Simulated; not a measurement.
GaN, response to strain

Start from GaN in the wurtzite structure (space group P6_3mc, No. 186; a = 3.183 Å, c = 5.185 Å). Axes: x lies along a and z along c of the hexagonal cell.

Strains are applied to the cell and any free atomic positions relax.

All numbers come from PBEsol, no SOC.

Notes on the quantities. energy relative to the base: free energy F.

| variant | band gap | energy relative to the base | volume per atom |
|---|---|---|---|
| base | 1.88 eV | 0 meV/atom | 11.37 Å³ |
| uniaxial strain ε_xx = −3.00 % | 1.90 eV | [?] | 11.03 Å³ |
| uniaxial strain ε_xx = −2.40 % | 1.90 eV | +7.3 meV/atom | 11.10 Å³ |
| uniaxial strain ε_xx = −1.80 % | 1.90 eV | +4.1 meV/atom | 11.17 Å³ |
| uniaxial strain ε_xx = −1.20 % | 1.89 eV | +1.8 meV/atom | 11.23 Å³ |
| uniaxial strain ε_xx = −0.60 % | 1.89 eV | +0.4 meV/atom | 11.30 Å³ |

Task: Some entries are withheld; estimate them.

Result: 
- uniaxial strain ε_xx = −3.00 %, energy relative to the base: +11 meV/atom

No phonon test of stability was made.
